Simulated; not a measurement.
Starting geometry of a relaxation of a model of amorphous Si$_{24}$O$_{51}$Cr$_{2}$, as a machine-learned potential (CHGNet) left it. It is a model cell: composition and starting density were chosen by hand, and all elements were melted together.

```xyz
77
Lattice="10.4763 0.0000 0.0000 0.0000 10.4763 0.0000 0.0000 0.0000 10.4763" Properties=species:S:1:pos:R:3 pbc="T T T"
Si     1.3658     1.6791     4.1907
Si     9.1879     2.8581     3.7873
Si     5.3397     5.4837     0.6987
Si     0.7570     0.6596     6.9321
Si     4.0187     3.4042     7.6620
Si     8.3385     1.1426     7.8458
Si     1.3411     7.0412     3.0108
Si     8.0303     3.8709     6.4201
Si     4.2746     1.3678     3.5727
Si     8.0131     6.8636     7.0955
Si     5.1514     3.8100     5.0420
Si     5.3009     6.0507     8.3526
Si     8.4914     0.8258     0.3664
Si     4.4313     8.9890     5.0812
Si     0.0645     5.7004     0.7729
Si     8.1924    10.3854     3.1228
Si     8.0724     3.9143     1.2285
Si     3.1857     8.2191     7.6065
Si     3.3439     1.2901     0.8348
Si     0.3180     9.3281     4.4926
Si     2.6066     3.9950    10.2896
Si     7.2058     9.3959     5.7614
Si     3.5951     0.5679     8.3945
Si     4.3600     6.3870     3.3656
O      8.4394     3.9171     2.8260
O      8.6057     5.3489     6.8401
O      6.4387     6.6565     7.3964
O      1.9965     0.5489     7.9736
O      0.7590     7.7712     4.3932
O      5.3314     2.3372     4.3379
O      4.8288     7.7183     4.1623
O      7.7884     0.1385     6.6787
O      3.8813     3.8554     6.0915
O      1.2316     0.0584     3.7602
O      4.9149     4.9927     3.9755
O     10.3835     7.1769     0.1110
O      3.9156     6.7912     7.9146
O      5.7230     6.3965     9.8839
O      4.0094     9.4707     8.2927
O      7.8857     0.6006     9.3255
O      6.5525     4.4456     1.0287
O      2.8371     2.1292     3.7718
O      8.8520     7.5387     8.2992
O      4.3185     1.7781     7.5291
O      3.1322     8.5850     5.9931
O      2.4106     0.0330     1.1307
O      9.5556     9.4533     3.3655
O      9.1621     4.8765     0.5007
O      5.0456     6.5254     1.9012
O      1.5187     8.2523     1.9731
O      8.0535     7.9892     5.8792
O      7.9108     2.7100     7.5819
O      3.9606     4.6823     0.3850
O      8.4908     1.4050     3.6430
O      5.1862     4.4080     8.2497
O      1.1617     1.7644     5.7998
O     10.0392     0.3637     0.4875
O      7.7283    10.4073     1.5623
O      2.4202     2.6362     0.6934
O      0.3339     5.9040     2.3848
O      4.1991    10.3389     4.1921
O      6.5706     4.0823     5.7650
O      9.9693     1.1232     7.8071
O      0.2953     2.6280     3.4211
O      2.7420     3.6531     8.6732
O      4.5398     1.3761     1.9636
O      9.1036     3.3406     5.3207
O      2.7371     6.2926     3.3574
O      1.6707     8.0779     8.1500
O      5.6424     9.2351     6.1460
O      4.0463     1.0164     9.8835
O      8.2241     2.4043     0.6678
O      7.1290     9.7619     4.1608
O      1.3078     4.9344     0.0347
O      0.2642     9.7907     6.0590
Cr     0.0600     7.8077     8.9079
Cr     0.7681     9.9129     1.6123
```

The numbers are results of PBE, scalar-relativistic without spin-orbit coupling (plane waves to 420 eV, PAW), not measurements. Sampling: the zone centre alone; Fermi-Dirac width 0.01 eV; collinear spin, started from moments on atoms; no Hubbard U, moments started parallel, and no other order was tried (at the end a net moment of 0.0 μB, with unpaired spins of both signs, a broken-symmetry state; no other order was tried). The cell may change its shape at fixed volume.

Neighbours within Si-Si 2.60 Å, Si-O 1.90 Å, Si-Cr 2.75 Å, O-O 1.58 Å, O-Cr 2.46 Å, Cr-Cr 3.06 Å count as bonded. Two cations that share two anions don't count as bonded, nor two that share one unless they lie closer than Si-Si 2.38 Å, Si-Cr 2.68 Å, Cr-Cr 2.97 Å.

What does the relaxation do?

The energy falls by 19 meV/atom in 24 steps, and the largest force component goes from 0.96 to 0.029 eV/Å. The calculation finished and met its thresholds. The cell leaves its cubic shape: its vectors become (10.75, -0.01, -0.34), (-0.01, 10.03, -0.14) and (-0.34, -0.14, 10.68) Å. Stress components of up to 0.5 GPa stay. Mean coordination at one set of cut-offs (metal atoms count anions alone where O, N, F or Cl are present): Si 4.00 to 4.00, O 2.02 to 2.02, Cr 3.50 to 3.50.

How do the atoms move (Å, apart from the cell's own change and a common shift)?


| atom | dx | dy | dz |
|---|---|---|---|
| Cr77 | 0.07 | -0.62 | -1.06 |
| O46 | -0.33 | -0.02 | -0.67 |
| O27 | 0.28 | 0.20 | 0.53 |
| O43 | 0.37 | 0.37 | -0.33 |
| O66 | -0.53 | -0.16 | 0.15 |
| O57 | -0.14 | -0.42 | -0.01 |
| O61 | -0.42 | -0.05 | 0.11 |
| Si9 | -0.36 | -0.02 | 0.12 |
| O29 | 0.25 | 0.08 | -0.24 |
| O51 | -0.34 | -0.09 | -0.03 |
| O47 | -0.21 | -0.18 | 0.22 |
| O64 | -0.10 | 0.27 | 0.16 |
| O42 | -0.18 | 0.17 | 0.21 |
| O49 | 0.21 | -0.10 | 0.22 |
| O38 | -0.09 | 0.19 | 0.24 |
| Si12 | 0.19 | 0.11 | 0.21 |
| O50 | 0.21 | -0.01 | -0.22 |
| O69 | 0.16 | -0.24 | 0.03 |
| O34 | -0.22 | 0.17 | 0.00 |
| Si19 | -0.26 | -0.03 | -0.08 |
| O55 | 0.20 | 0.03 | 0.18 |
| O68 | 0.11 | -0.08 | -0.22 |
| Si1 | -0.16 | 0.16 | 0.13 |
| O70 | -0.05 | 0.24 | -0.04 |
| O52 | 0.24 | 0.01 | 0.05 |
| O37 | 0.24 | -0.03 | -0.05 |
| Si7 | 0.16 | 0.03 | -0.18 |
| O30 | -0.18 | -0.12 | 0.09 |
| O63 | 0.11 | -0.19 | 0.09 |
| Cr76 | 0.20 | -0.05 | -0.08 |
| O74 | 0.01 | 0.12 | -0.19 |
| O56 | -0.15 | 0.13 | 0.11 |
| O62 | -0.06 | -0.09 | 0.19 |
| Si13 | -0.03 | -0.21 | 0.00 |
| Si5 | 0.14 | 0.07 | 0.13 |
| O67 | -0.18 | 0.08 | -0.03 |
| O60 | 0.09 | 0.02 | -0.18 |
| O44 | 0.10 | 0.00 | 0.17 |
| O41 | 0.08 | -0.04 | -0.17 |
| O65 | 0.15 | 0.12 | 0.00 |
| O71 | -0.03 | 0.14 | 0.11 |
| O72 | 0.14 | -0.11 | 0.03 |
| O33 | 0.09 | 0.04 | 0.16 |
| O59 | -0.13 | 0.09 | -0.08 |
| Si11 | -0.05 | -0.08 | 0.15 |
| Si6 | 0.15 | -0.08 | 0.02 |
| Si14 | -0.13 | 0.02 | 0.11 |
| O35 | -0.04 | -0.08 | 0.14 |
| Si22 | -0.12 | 0.06 | -0.10 |
| O39 | 0.05 | -0.02 | 0.15 |
| O25 | -0.01 | 0.14 | -0.08 |
| O73 | -0.12 | 0.07 | -0.07 |
| Si10 | 0.04 | 0.13 | 0.07 |
| O31 | -0.07 | -0.01 | 0.13 |
| O36 | 0.00 | 0.10 | -0.11 |
| O75 | 0.10 | -0.07 | -0.07 |
| O58 | -0.03 | -0.13 | -0.02 |
| Si15 | 0.03 | -0.01 | -0.13 |
| O26 | -0.02 | 0.05 | 0.12 |
| Si2 | -0.07 | 0.11 | -0.01 |
| O28 | 0.11 | 0.01 | -0.07 |
| O40 | 0.07 | -0.09 | -0.07 |
| O45 | 0.02 | -0.04 | 0.12 |
| O32 | 0.09 | 0.00 | -0.08 |
| Si18 | 0.08 | -0.06 | 0.06 |
| Si23 | 0.03 | 0.04 | 0.10 |
| O54 | 0.03 | 0.02 | -0.11 |
| Si20 | 0.00 | 0.04 | -0.10 |
| O48 | 0.03 | -0.03 | -0.09 |
| Si21 | 0.02 | 0.09 | -0.04 |
| Si3 | 0.05 | 0.01 | 0.09 |
| Si16 | -0.06 | -0.08 | 0.01 |
| O53 | 0.01 | 0.05 | 0.09 |
| Si17 | 0.06 | -0.02 | -0.07 |
| Si24 | 0.05 | -0.06 | 0.04 |
| Si8 | 0.00 | -0.01 | 0.06 |
| Si4 | 0.03 | -0.01 | -0.01 |
